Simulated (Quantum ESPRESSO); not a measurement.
A working Quantum ESPRESSO input for CdI2 (P-3m1, 15 atoms in the cell) (DFT, LDA (PZ), plane waves, GBRV 1.5 ultrasoft (LDA) pseudopotentials):

```fortran
&control
    calculation = 'scf'
    prefix = 'pwscf'
    outdir = './tmp'
    pseudo_dir = './'
    tprnfor = .true.
    tstress = .true.
/
&system
    ibrav = 0
    nat = 15
    ntyp = 2
    ecutwfc = 40
    ecutrho = 200
    occupations = 'fixed'
    nbnd = 67
/
&electrons
    conv_thr = 1.0d-9
/
ATOMIC_SPECIES
Cd   112.4140  cd_lda_v1.uspp.F.UPF
I    126.9045  i_lda_v1.uspp.F.UPF
CELL_PARAMETERS angstrom
   4.3742791517     0.0000000000     0.0000000000
  -2.1871395758     3.7882368686     0.0000000000
   0.0000000000     0.0000000000    37.0929710000
ATOMIC_POSITIONS crystal
Cd    0.6666666667    0.3333333333    0.8001500000
Cd    0.3333333333    0.6666666667    0.1998500000
Cd    0.0000000000    0.0000000000    0.4000600000
Cd    0.0000000000    0.0000000000    0.5999400000
Cd    0.0000000000    0.0000000000    0.0000000000
I     0.6666666667    0.3333333333    0.9526800000
I     0.3333333333    0.6666666667    0.0473200000
I     0.6666666667    0.3333333333    0.1525600000
I     0.3333333333    0.6666666667    0.8474400000
I     0.3333333333    0.6666666667    0.4473100000
I     0.6666666667    0.3333333333    0.5526900000
I     0.6666666667    0.3333333333    0.3526800000
I     0.3333333333    0.6666666667    0.6473200000
I     0.0000000000    0.0000000000    0.7528000000
I     0.0000000000    0.0000000000    0.2472000000
K_POINTS automatic
7 7 1  0 0 0
```

The run converged in 12 iterations: free energy E − TS -16599.3504 eV; top of the valence band (on the code's own zero) 2.32 eV; gap on the k-point mesh 2.01 eV; pressure -3.83 GPa; largest force (vector length) 0.597 eV/Å. Each of these slips is then made, one at a time:

(1)
files of Cd and I swapped in ATOMIC_SPECIES, so the sites hold each other's element; nbnd: 67 → 80; pseudopotentials: {Cd: cd_lda_v1.uspp.F.UPF, I: i_lda_v1.uspp.F.UPF} → {Cd: i_lda_v1.uspp.F.UPF, I: cd_lda_v1.uspp.F.UPF}

(2)
```diff
-    ntyp = 2
+    ntyp = 1
```

**Question.** What happens in each case?

**Answer.** 
(1) Potential files assigned to the wrong elements. The program stopped with an error at about iteration 1.
```
Error in routine electrons (1):
charge is wrong: smearing is needed
```

(2) A species count that does not match the list of species. The program stopped before any SCF iteration.
```
Error in routine read_cards (6):
species I in ATOMIC_POSITIONS is nonexistent
```

The starting cell comes from a database of computed structures (which also holds hypothetical and non-ambient phases and stackings), without a prior relaxation at this level. Its lattice was rescaled by a random factor within 2.5 % of one. Spin-orbit coupling is off. In the base run, with a pressure of about -4 GPa the cell is away from its equilibrium volume at this level.

Left out of this page: 3 runs of the series outside the window shown, repeating another row's setting, or not comparable.
